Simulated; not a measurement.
The reference is HfO2 (space group P4_2/nmc, No. 137).

```xyz
6
Lattice="3.5768 0.0000 0.0000 0.0000 3.5768 0.0000 0.0000 0.0000 5.2026" Properties=species:S:1:pos:R:3 pbc="T T T"
Hf     0.0000     0.0000     0.0000
Hf     1.7884     1.7884     2.6013
O      0.0000     1.7884     1.0205
O      0.0000     1.7884     3.6219
O      1.7884     0.0000     1.5808
O      1.7884     0.0000     4.1821
```

The other end (x = 1) is ZrO$_{2}$ (space group P4_2/nmc, No. 137): 11.30 Å³/atom, gap 4.60 eV; this end may not be an ambient phase.

Level of theory: r2SCAN, without spin-orbit coupling.

For the base:

* **Band gap**: 5.27 eV

One thing is altered: Zr replaces 25.0 % of the Hf, ordered in a cell of 12 atoms (starting symmetry P-4m2) and fully relaxed.

Tabulated Pauling electronegativity and covalent radius: Hf 1.30, 1.75 Å; Zr 1.33, 1.75 Å.

Starting cell:

```
CELL_PARAMETERS angstrom
     -3.58235     0.00000     0.00000
      0.00000    -3.58235     0.00000
      0.00000     0.00000    10.42147
ATOMIC_POSITIONS crystal
  Hf 0.00000 0.00000 0.00000
  Zr 0.00000 0.00000 0.50000
  Hf 0.50000 0.50000 0.25000
  Hf 0.50000 0.50000 0.75000
  O  0.00000 0.50000 0.09808
  O  0.00000 0.50000 0.59808
  O  0.00000 0.50000 0.34808
  O  0.00000 0.50000 0.84808
  O  0.50000 0.00000 0.15192
  O  0.50000 0.00000 0.65192
  O  0.50000 0.00000 0.40192
  O  0.50000 0.00000 0.90192
```

Problem. Predict the new band gap, gap character and deviation of the volume from the linear.

Solution. The band gap decreases by 0.322 eV, from 5.27 eV to 4.94 eV; the gap character (in this cell's own zone, which can be folded) comes out as direct at Γ; the deviation of the volume from the linear (Vegard-type) interpolation amounts to 0.0 %.

Each cell is one ordered arrangement of few atoms, which overstates ordering effects compared with a random alloy. Spin-orbit coupling, missing from the scalar runs, can matter with Hf. Whether these cells are dynamically stable was not tested. This is not the structure that HfO2 has at room temperature and ambient pressure. This is not the structure that ZrO2 has at room temperature and ambient pressure. Labels are those of the standard path for the cell's own space group.
